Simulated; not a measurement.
Base system: HgTe in the zinc blende structure (space group F-43m, No. 216; a = 6.573 Å). Axes: x, y, z lie along the cube axes.

Method: r2SCAN, no spin-orbit coupling.

Strains are applied to the cell and any free atomic positions relax.

One change was made to it. Results:

```csv
quantity,base,after
shortest interatomic distance,2.846 Å,2.851 Å
"pressure (mean of the normal stresses, compression positive)",0.0 GPa,-0.2 GPa
energy relative to the base (free energy F),0 meV/atom,+0.1 meV/atom
```

### Question
Which of these changes matches the shifts?
A) uniaxial strain ε_zz = +2.50 %
B) uniaxial strain ε_zz = +0.50 %
C) uniaxial strain ε_zz = +1.50 %

### Answer
B, uniaxial strain ε_zz = +0.50 %. For comparison, the shortest interatomic distance in the other runs: uniaxial strain ε_zz = +1.50 % gives 2.860 Å; uniaxial strain ε_zz = +2.50 % gives 2.870 Å.

No phonon test of stability was made. All final runs are without spin polarisation.
